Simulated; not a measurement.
Subject: the strain energy of Ge, cell A over cell B. The value is E(A) − E(B), in meV per atom.

A: Ge (strained diamond, Imma), 4 atoms in the cell: lattice held at the given values, k-point mesh 5×7×7 on the run's own vectors.
```
Ge
1.0
    5.66300     0.00000     0.00000
    0.00000     4.00435     0.00000
    0.00000     0.00000     3.99728
Ge
4
Cartesian
  0.00071   0.00000   0.00000
  1.41504   2.00217   0.00000
  2.83221   2.00217   1.99864
  4.24654   4.00435   1.99864
```

B: Ge (diamond, Fd-3m), 2 atoms in the cell, k-point mesh 10×10×10 on the run's own vectors.
```yaml
crystal:
  lattice:
    - [0.00000, 2.88099, 2.88099]
    - [2.88099, 0.00000, 2.88099]
    - [2.88099, 2.88099, 0.00000]
  atoms:
    - { symbol: Ge, position: [0.50000, 0.50000, 0.50000] }
    - { symbol: Ge, position: [0.75000, 0.75000, 0.75000] }
```

Computed with an electronic-structure code (plane waves, PAW), its PAW set soft_1, cutoff 420 eV, 500 eV for r2SCAN. The structures are at rest with PBE, within the held lattices; other levels are single points on them. HSE06 runs on coarser k-point meshes, mended by the PBE difference between the two meshes. The meshes of A and B differ in density, and the energy of Ge converges slowly with the mesh, so the smallest differences are uncertain. Neutral cells; Fermi-Dirac smearing of at most 0.05 eV in the solids, energies taken to zero width. The lattices are those relaxed with PBE or held as stated, so at other levels B is strained too. A is the same diamond structure, slightly distorted and at a smaller volume, so the sign tells mainly which of the two volumes a level prefers, not whether another phase beats diamond. A dispersion term (D3(BJ), or D4 for r2SCAN) was computed beside these levels and is taken off wherever the name lacks it. Nuclei at rest; no vibrational terms. The state moves with the level: A is free of partly filled levels with r2SCAN but metallic or partly filled with PBE. The state moves with the level: A is free of partly filled levels with HSE06 but metallic or partly filled with PBE.

Levels: PBE, LDA, PBEsol, RPBE, r2SCAN, HSE06.

### Question
Say for each level which of the two cells, as held, is lower in energy.

### Answer
Ge (diamond, Fd-3m) (B): PBE (15), RPBE (29); Ge (strained diamond, Imma) (A): LDA (-21), PBEsol (-7), r2SCAN (-8), HSE06 (-6) (values in meV/atom; within 4 meV/atom of zero counts as too close to call). The levels span 50 meV/atom, from LDA (-21) to RPBE (29). They disagree on the sign, mainly because levels that give Ge a shorter lattice than PBE does favour the compressed cell A. Diamond relaxed at each level's own lattice would not lie above A.

The program is an electronic-structure code.
